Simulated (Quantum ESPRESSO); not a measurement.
Quantum ESPRESSO 7.5, DFT, PBE, plane waves, SSSP 1.1.2 efficiency PBE: Pt(111) slab of 9 layers, 1x1 (Pt9), unrelaxed, 9 atoms. Basis and mesh were picked for this test and aren't claimed converged.

```yaml
cell: 2.77, 2.77, 32.12 Å; 90, 90, 60°
task: scf
k mesh: 6×6×1
ecutwfc: 45 Ry
ecutrho: 360 Ry
occupations: smearing
smearing: mv
degauss: 0.02 Ry
conv_thr: 9e-09 Ry
tprnfor: true
tstress: false
k-point pools (-nk): 4
mixing_mode: plain (default)
mixing_beta: 0.7 (default)
mixing_ndim: 8 (default)
k-points computed: 7
bands: 86
electrons: 144
G-vectors of the density: 166543
FFT grid: 36×36×375
symmetry_operations: 12
```

Hardware: AMD EPYC (Zen 5), 96 cores on 1 socket, no SMT, 12 L3 cache groups; 94 cores' worth of CPU time may be used.

Times are wall-clock medians of two to five runs, from launch to exit, with nothing else on the machine. Processes are pinned to neighbouring cores unless said otherwise. Build: conda-forge: Open MPI 5.0, OpenMP, OpenBLAS 0.3.34 (pthreads), FFTW, ScaLAPACK, ELPA. Other compilers and libraries give other times. Scratch files lie in a memory file system.

First run (48 ranks, diagonalization = david (default), diago_cg_maxiter = 20 (default), diago_david_ndim = 2 (default)):

```
     init_run     :      0.47s CPU      0.51s WALL (       1 calls)
     electrons    :      4.62s CPU      4.72s WALL (       1 calls)
     forces       :      0.05s CPU      0.05s WALL (       1 calls)

     Called by init_run:
     wfcinit      :      0.05s CPU      0.06s WALL (       1 calls)
     potinit      :      0.19s CPU      0.20s WALL (       1 calls)
     hinit0       :      0.15s CPU      0.16s WALL (       1 calls)

     Called by electrons:
     c_bands      :      3.59s CPU      3.65s WALL (      22 calls)
     sum_band     :      0.59s CPU      0.61s WALL (      22 calls)
     v_of_rho     :      0.23s CPU      0.25s WALL (      23 calls)
     newd         :      0.15s CPU      0.17s WALL (      23 calls)
     mix_rho      :      0.03s CPU      0.03s WALL (      22 calls)

     Called by c_bands:
     init_us_2    :      0.04s CPU      0.04s WALL (      92 calls)
     cegterg      :      3.25s CPU      3.30s WALL (      44 calls)

     Called by *egterg:
     cdiaghg      :      0.98s CPU      0.98s WALL (     206 calls)
     h_psi        :      1.59s CPU      1.62s WALL (     208 calls)
     s_psi        :      0.12s CPU      0.12s WALL (     208 calls)
     g_psi        :      0.02s CPU      0.02s WALL (     162 calls)

     Called by h_psi:
     h_psi:calbec :      0.18s CPU      0.19s WALL (     208 calls)
     vloc_psi     :      1.27s CPU      1.29s WALL (     208 calls)
     add_vuspsi   :      0.12s CPU      0.12s WALL (     208 calls)

     General routines
     calbec       :      0.24s CPU      0.25s WALL (     260 calls)
     fft          :      0.25s CPU      0.27s WALL (     308 calls)
     ffts         :      0.18s CPU      0.18s WALL (      45 calls)
     fftw         :      1.38s CPU      1.40s WALL (   24148 calls)
     interpolate  :      0.19s CPU      0.19s WALL (      23 calls)

     Parallel routines

     PWSCF        :      5.21s CPU      5.36s WALL
```

Second run:

```
     init_run     :      0.48s CPU      0.52s WALL (       1 calls)
     electrons    :      7.49s CPU      7.68s WALL (       1 calls)
     forces       :      0.05s CPU      0.05s WALL (       1 calls)

     Called by init_run:
     wfcinit      :      0.06s CPU      0.06s WALL (       1 calls)
     potinit      :      0.20s CPU      0.21s WALL (       1 calls)
     hinit0       :      0.15s CPU      0.16s WALL (       1 calls)

     Called by electrons:
     c_bands      :      6.51s CPU      6.64s WALL (      20 calls)
     sum_band     :      0.57s CPU      0.60s WALL (      20 calls)
     v_of_rho     :      0.23s CPU      0.25s WALL (      21 calls)
     newd         :      0.14s CPU      0.16s WALL (      21 calls)
     mix_rho      :      0.03s CPU      0.03s WALL (      20 calls)

     Called by c_bands:
     init_us_2    :      0.03s CPU      0.03s WALL (      84 calls)
     ccgdiagg     :      4.85s CPU      4.96s WALL (      52 calls)
     wfcrot       :      1.00s CPU      1.02s WALL (      52 calls)

     Called by *cgdiagg:
     h_psi        :      3.66s CPU      3.74s WALL (   11209 calls)
     s_psi        :      0.63s CPU      0.65s WALL (   22366 calls)

     Called by h_psi:
     h_psi:calbec :      0.55s CPU      0.57s WALL (   11209 calls)
     vloc_psi     :      2.16s CPU      2.20s WALL (   11209 calls)
     add_vuspsi   :      0.87s CPU      0.89s WALL (   11209 calls)
     hs_1psi      :      3.31s CPU      3.38s WALL (   11157 calls)
     s_1psi       :      0.71s CPU      0.72s WALL (   11157 calls)

     General routines
     calbec       :      0.97s CPU      1.00s WALL (   22414 calls)
     fft          :      0.26s CPU      0.27s WALL (     282 calls)
     ffts         :      0.18s CPU      0.18s WALL (      41 calls)
     fftw         :      2.15s CPU      2.19s WALL (   34786 calls)
     interpolate  :      0.19s CPU      0.19s WALL (      21 calls)

     Parallel routines

     PWSCF        :      8.09s CPU      8.34s WALL
```

Question: Both blocks come from the same system on the same machine. Which change was made from the first run to the second?
(A) diago_david_ndim = 4
(B) diagonalization = cg, diago_cg_maxiter = 5
(C) diagonalization = rmm-paro
(D) diago_david_ndim = 3

Answer: B, diagonalization = cg, diago_cg_maxiter = 5. The largest move is in non-local projectors (h_psi:calbec, add_vuspsi, s_psi): 0.43 s to 2.1 s. The other changes gave 6.2 s (diago_david_ndim = 3), 7.0 s (diagonalization = rmm-paro), 6.3 s (diago_david_ndim = 4), against 9.0 s here and 6.0 s at first.
